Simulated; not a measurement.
We consider NiAs-type CoSb, described by rVV10 (PAW).

Numerical settings: plane-wave cutoff 520 eV, 18×18×12 k mesh (along the axes of the cell as run), Fermi–Dirac smearing 0.05 eV, no spin polarisation, scalar-relativistic PAW data made under PBE.

Energies at three volumes about the minimum:

| V (Å³/atom) | E − E_lowest (meV/atom) |
|---|---|
| 17.065 | 2.80 |
| 17.413 | 0.00 |
| 17.762 | 2.56 |

Problem. Fit a parabola by hand: where is the minimum, and what is the bulk modulus?

Solution. Slopes: (0.00 − 2.80)/(17.413 − 17.065) = -8.046 and (2.56 − 0.00)/(17.762 − 17.413) = 7.335 meV/Å³. Curvature E″ = 2 × (7.335 − (-8.046))/(17.762 − 17.065) = 44.135 meV/Å⁶. From the middle of the first interval, the slope vanishes at V0 = 17.2390 − (-8.046)/44.135 = 17.421 Å³/atom. B = V0 E″ = 17.421 × 44.135 meV/Å³ × 0.1602 GPa per meV/Å³ = 123 GPa. The full Birch–Murnaghan fit to all volumes gives V0 = 17.414 Å³/atom and B0 = 123 GPa.

Shape and atoms are relaxed at each volume.

Note: the bulk modulus comes from volumes at which shape and atoms were relaxed.

The program is a quantum-chemistry and plane-wave code.
